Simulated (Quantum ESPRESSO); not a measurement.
A working Quantum ESPRESSO input for Cs₂GaHgCl₆ (Fm-3m, 10 atoms in the cell) (DFT, PBEsol, plane waves, PseudoDojo standard norm-conserving (PBESOL) pseudopotentials):

```fortran
&control
  calculation = 'scf',
  prefix = 'Cs2GaHgCl6',
  outdir = './tmp',
  pseudo_dir = './',
  verbosity = 'high',
  tprnfor = .true.,
  tstress = .true.,
/
&system
  ibrav = 2,
  celldm(1) = 20.15239844,
  nat = 10,
  ntyp = 4,
  ecutwfc = 80,
  occupations = 'smearing',
  smearing = 'mp',
  degauss = 0.0073499,
/
&electrons
  conv_thr = 1e-10,
  mixing_beta = 0.3,
/
ATOMIC_SPECIES
Cs   132.9055  Cs.upf
Ga    69.7230  Ga.upf
Hg   200.5920  Hg.upf
Cl    35.4500  Cl.upf
ATOMIC_POSITIONS crystal
Cs    0.75000000    0.75000000    0.75000000
Cs    0.25000000    0.25000000    0.25000000
Ga    0.00000000    0.00000000    0.00000000
Hg    0.50000000    0.50000000    0.50000000
Cl    0.77095000    0.22905000    0.22905000
Cl    0.22905000    0.77095000    0.77095000
Cl    0.22905000    0.77095000    0.22905000
Cl    0.77095000    0.22905000    0.77095000
Cl    0.22905000    0.22905000    0.77095000
Cl    0.77095000    0.77095000    0.22905000
K_POINTS automatic
4 4 4  0 0 0
```

The run, made without spin polarization although the cell has an odd number of electrons (93), converged in 13 iterations: free energy E − TS -10565.7111 eV; Fermi level (on the code's own zero) 4.56 eV; pressure -2.07 GPa; largest force (vector length) 0.074 eV/Å. Each of these slips is then made, one at a time:

(1)
```diff
-  degauss = 0.0073499,
```

(2) At the end of `&system`:
```diff
-/
```

### Question
What happens in each case?

### Answer

(1) Smearing without a width. The program stopped before any SCF iteration.
```
Error in routine  set_occupations (1):
smearing requires a value for gaussian broadening (degauss)
```

(2) A namelist without its closing slash. The program stopped before any SCF iteration.
```
Error in routine  read_namelists (1):
bad line in namelist &system: "&electrons" (error could be in the previous line)
```

The starting cell comes from a database of computed structures (which also holds hypothetical and non-ambient phases and stackings), without a prior relaxation at this level.

Left out of this page: 1 run of the series stopped by limits of time or memory; 3 runs of the series outside the window shown, repeating another row's setting, or not comparable.
